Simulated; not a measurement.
Start from PbSe in the rock salt structure (space group Fm-3m, No. 225).

```
PbSe
1.0
    0.00000     3.10889     3.10889
    3.10889     0.00000     3.10889
    3.10889     3.10889     0.00000
Pb Se
1 1
Direct
  0.00000   0.00000   0.00000
  0.50000   0.50000   0.50000
```

Cartesian axes are those of the cell as printed.

Computed with PBE, spin-orbit coupling left out.

Base values:

| Property | Result |
|---|---|
| Band gap | 0.43 eV |
| Shortest interatomic distance | 3.109 Å |

The change: the cell is stretched by 3.00 % along z with no lateral relaxation, atoms relaxed at fixed cell.

Question: What happens to the stress, band gap and shortest interatomic distance?

Answer: The stress (xx, yy, zz, yz, xz, xy; compression positive) comes out as (-0.37, -0.37, -2.84, 0.00, 0.00, 0.00) GPa; the band gap increases by 0.062 eV (0.43 eV → 0.50 eV); the shortest interatomic distance stays 3.109 Å.

With Pb present, leaving out spin-orbit coupling can change the band edges. The cells carry an imposed strain or load. Stability against distortions was not tested.
